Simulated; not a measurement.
Start of a relaxation of AlN/ZnO (001) superlattice on AlN, mixed-anion interfaces in a 2x1 pattern (AlN and ZnO held in this type, which need not be the stable form):

```yaml
crystal:
  lattice:
    - [6.22693, 0.00000, 0.00000]
    - [0.00000, 3.11347, 0.00000]
    - [0.00000, 0.00000, 27.59229]
  atoms:
    - { symbol: O, position: [0.25000, 0.00000, 0.00000] }
    - { symbol: N, position: [0.75000, 0.00000, 0.00000] }
    - { symbol: Al, position: [0.25000, 0.50000, 0.03989] }
    - { symbol: Al, position: [0.75000, 0.50000, 0.03989] }
    - { symbol: N, position: [0.00000, 0.50000, 0.07979] }
    - { symbol: N, position: [0.50000, 0.50000, 0.07979] }
    - { symbol: Al, position: [0.00000, 0.00000, 0.11968] }
    - { symbol: Al, position: [0.50000, 0.00000, 0.11968] }
    - { symbol: N, position: [0.25000, 0.00000, 0.15958] }
    - { symbol: N, position: [0.75000, 0.00000, 0.15958] }
    - { symbol: Al, position: [0.25000, 0.50000, 0.19947] }
    - { symbol: Al, position: [0.75000, 0.50000, 0.19947] }
    - { symbol: N, position: [0.00000, 0.50000, 0.23936] }
    - { symbol: N, position: [0.50000, 0.50000, 0.23936] }
    - { symbol: Al, position: [0.00000, 0.00000, 0.27926] }
    - { symbol: Al, position: [0.50000, 0.00000, 0.27926] }
    - { symbol: N, position: [0.25000, 0.00000, 0.31915] }
    - { symbol: N, position: [0.75000, 0.00000, 0.31915] }
    - { symbol: Al, position: [0.25000, 0.50000, 0.35905] }
    - { symbol: Al, position: [0.75000, 0.50000, 0.35905] }
    - { symbol: N, position: [0.00000, 0.50000, 0.39894] }
    - { symbol: N, position: [0.50000, 0.50000, 0.39894] }
    - { symbol: Al, position: [0.00000, 0.00000, 0.43884] }
    - { symbol: Al, position: [0.50000, 0.00000, 0.43884] }
    - { symbol: O, position: [0.25000, 0.00000, 0.47873] }
    - { symbol: N, position: [0.75000, 0.00000, 0.47873] }
    - { symbol: Zn, position: [0.25000, 0.50000, 0.52217] }
    - { symbol: Zn, position: [0.75000, 0.50000, 0.52217] }
    - { symbol: O, position: [0.00000, 0.50000, 0.56561] }
    - { symbol: O, position: [0.50000, 0.50000, 0.56561] }
    - { symbol: Zn, position: [0.00000, 0.00000, 0.60905] }
    - { symbol: Zn, position: [0.50000, 0.00000, 0.60905] }
    - { symbol: O, position: [0.25000, 0.00000, 0.65249] }
    - { symbol: O, position: [0.75000, 0.00000, 0.65249] }
    - { symbol: Zn, position: [0.25000, 0.50000, 0.69593] }
    - { symbol: Zn, position: [0.75000, 0.50000, 0.69593] }
    - { symbol: O, position: [0.00000, 0.50000, 0.73936] }
    - { symbol: O, position: [0.50000, 0.50000, 0.73936] }
    - { symbol: Zn, position: [0.00000, 0.00000, 0.78280] }
    - { symbol: Zn, position: [0.50000, 0.00000, 0.78280] }
    - { symbol: O, position: [0.25000, 0.00000, 0.82624] }
    - { symbol: O, position: [0.75000, 0.00000, 0.82624] }
    - { symbol: Zn, position: [0.25000, 0.50000, 0.86968] }
    - { symbol: Zn, position: [0.75000, 0.50000, 0.86968] }
    - { symbol: O, position: [0.00000, 0.50000, 0.91312] }
    - { symbol: O, position: [0.50000, 0.50000, 0.91312] }
    - { symbol: Zn, position: [0.00000, 0.00000, 0.95656] }
    - { symbol: Zn, position: [0.50000, 0.00000, 0.95656] }
```

Method: PBE (plane waves to 420 eV, PAW). No spin–orbit coupling. Its k-point mesh 4×8×1, Fermi–Dirac width 0.01 eV.

Held fixed: cell quantities a, b, angles; free forces relaxed under 0.025 eV/Å.

**Question.** What does it relax into, and how much energy is released?

**Answer.** The energy falls by 0.796 eV, and the end has space group Pmm2, which the start had and the run cannot lower.

```yaml
crystal:
  lattice:
    - [6.22693, 0.00000, 0.00000]
    - [0.00000, 3.11347, 0.00000]
    - [0.00000, 0.00000, 27.95652]
  atoms:
    - { symbol: O, position: [0.25000, 0.00000, 0.00761] }
    - { symbol: N, position: [0.75000, 0.00000, 0.00560] }
    - { symbol: Al, position: [0.25000, 0.50000, 0.04367] }
    - { symbol: Al, position: [0.75000, 0.50000, 0.04186] }
    - { symbol: N, position: [0.00171, 0.50000, 0.08206] }
    - { symbol: N, position: [0.49829, 0.50000, 0.08206] }
    - { symbol: Al, position: [0.00038, 0.00000, 0.12137] }
    - { symbol: Al, position: [0.49962, 0.00000, 0.12137] }
    - { symbol: N, position: [0.25000, 0.00000, 0.16101] }
    - { symbol: N, position: [0.75000, 0.00000, 0.16059] }
    - { symbol: Al, position: [0.25000, 0.50000, 0.20025] }
    - { symbol: Al, position: [0.75000, 0.50000, 0.20001] }
    - { symbol: N, position: [0.99937, 0.50000, 0.23955] }
    - { symbol: N, position: [0.50063, 0.50000, 0.23955] }
    - { symbol: Al, position: [0.99955, 0.00000, 0.27889] }
    - { symbol: Al, position: [0.50045, 0.00000, 0.27889] }
    - { symbol: N, position: [0.25000, 0.00000, 0.31797] }
    - { symbol: N, position: [0.75000, 0.00000, 0.31864] }
    - { symbol: Al, position: [0.25000, 0.50000, 0.35726] }
    - { symbol: Al, position: [0.75000, 0.50000, 0.35804] }
    - { symbol: N, position: [0.00307, 0.50000, 0.39705] }
    - { symbol: N, position: [0.49693, 0.50000, 0.39705] }
    - { symbol: Al, position: [0.99339, 0.00000, 0.43618] }
    - { symbol: Al, position: [0.50661, 0.00000, 0.43618] }
    - { symbol: O, position: [0.25000, 0.00000, 0.47182] }
    - { symbol: N, position: [0.75000, 0.00000, 0.47381] }
    - { symbol: Zn, position: [0.25000, 0.50000, 0.52126] }
    - { symbol: Zn, position: [0.75000, 0.50000, 0.51676] }
    - { symbol: O, position: [0.00125, 0.50000, 0.56324] }
    - { symbol: O, position: [0.49875, 0.50000, 0.56324] }
    - { symbol: Zn, position: [0.00008, 0.00000, 0.60727] }
    - { symbol: Zn, position: [0.49992, 0.00000, 0.60727] }
    - { symbol: O, position: [0.25000, 0.00000, 0.65142] }
    - { symbol: O, position: [0.75000, 0.00000, 0.65099] }
    - { symbol: Zn, position: [0.25000, 0.50000, 0.69535] }
    - { symbol: Zn, position: [0.75000, 0.50000, 0.69504] }
    - { symbol: O, position: [0.99921, 0.50000, 0.73917] }
    - { symbol: O, position: [0.50079, 0.50000, 0.73917] }
    - { symbol: Zn, position: [0.99903, 0.00000, 0.78312] }
    - { symbol: Zn, position: [0.50097, 0.00000, 0.78312] }
    - { symbol: O, position: [0.25000, 0.00000, 0.82663] }
    - { symbol: O, position: [0.75000, 0.00000, 0.82763] }
    - { symbol: Zn, position: [0.25000, 0.50000, 0.87049] }
    - { symbol: Zn, position: [0.75000, 0.50000, 0.87160] }
    - { symbol: O, position: [0.00442, 0.50000, 0.91514] }
    - { symbol: O, position: [0.49558, 0.50000, 0.91514] }
    - { symbol: Zn, position: [0.98235, 0.00000, 0.95906] }
    - { symbol: Zn, position: [0.51765, 0.00000, 0.95906] }
```
